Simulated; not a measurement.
## A computed series for CdCu2GeSe4: response to strain

Take CdCu₂GeSe₄ (space group I-42m, No. 121) as the base.

```yaml
crystal:
  lattice:
    - [-2.86511, 2.86511, 5.51206]
    - [2.86511, -2.86511, 5.51206]
    - [2.86511, 2.86511, -5.51206]
  atoms:
    - { symbol: Ge, position: [0.50000, 0.50000, 0.00000] }
    - { symbol: Cu, position: [0.25000, 0.75000, 0.50000] }
    - { symbol: Cu, position: [0.75000, 0.25000, 0.50000] }
    - { symbol: Se, position: [0.40420, 0.40420, 0.53438] }
    - { symbol: Se, position: [0.59580, 0.13018, 0.00000] }
    - { symbol: Se, position: [0.86982, 0.86982, 0.46562] }
    - { symbol: Se, position: [0.13018, 0.59580, 0.00000] }
    - { symbol: Cd, position: [0.00000, 0.00000, 0.00000] }
```

Strains are applied to the cell and any free atomic positions relax.

Computed with an electronic-structure code, PBEsol, PAW, cutoff 420 eV, scalar-relativistic without spin-orbit coupling.

Notes on the quantities. pressure: mean of the normal stresses, compression positive.

```json
[
 {"isotropic strain (%)": "-3", "pressure (GPa)": "7.6"},
 {"isotropic strain (%)": "-2.25", "pressure (GPa)": "5.3"},
 {"isotropic strain (%)": "-1.5", "pressure (GPa)": "?"},
 {"isotropic strain (%)": "-0.75", "pressure (GPa)": "1.6"},
 {"isotropic strain (%)": "0", "pressure (GPa)": "0.0"}
]
```

Fit P = P₀ − Bδ + Cδ² with δ = (1 + ε)³ − 1 to the rows shown and predict the withheld row.

Least squares on the printed values gives P₀ = 0.0 GPa, B = 62.6 GPa (at held cell shape), C = 274 GPa (largest residual 0.0 GPa); this predicts 3.3 GPa, and the run gives 3.4 GPa, in agreement.

No phonon test of stability was made. The final runs are not spin-polarised.
